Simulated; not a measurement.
```
CELL_PARAMETERS angstrom
      4.36925     0.00000     0.00000
     -2.18462     3.78388     0.00000
      0.00000     0.00000    14.31734
ATOMIC_POSITIONS crystal
  In 0.00000 0.00000 0.99997
  As 0.00000 0.00000 0.18774
  In 0.66667 0.33333 0.25018
  As 0.66667 0.33333 0.43711
  In 0.33333 0.66667 0.49997
  As 0.33333 0.66667 0.68774
  In 0.66667 0.33333 0.75018
  As 0.66667 0.33333 0.93711
```

Levels used, each named beside its values: PBE (plane waves to 420 eV, PAW); HSE06 (plane waves to 420 eV, PAW). Geometries and values that name no level are of the first. Spin–orbit coupling is left out; PBE gaps are too small against experiment. Its k-point mesh 12×12×3, Fermi–Dirac width 0.01 eV. HSE06 ran on meshes of its own (6×6×2); its edges and gaps are taken over the mesh and over extra points off it, mostly where PBE has its edges.

### Question
Which polytype is this, and how does it compare with the cubic form?

### Answer
InAs 4H (hchc), stacking ACBC, hexagonality 50 %, space group P6_3mc (a stacking that need not occur in nature); +4.4 meV/atom against 3C, layer spacing over a = 0.8192 (ideal 0.8165), HSE06 gap 0.15 eV.
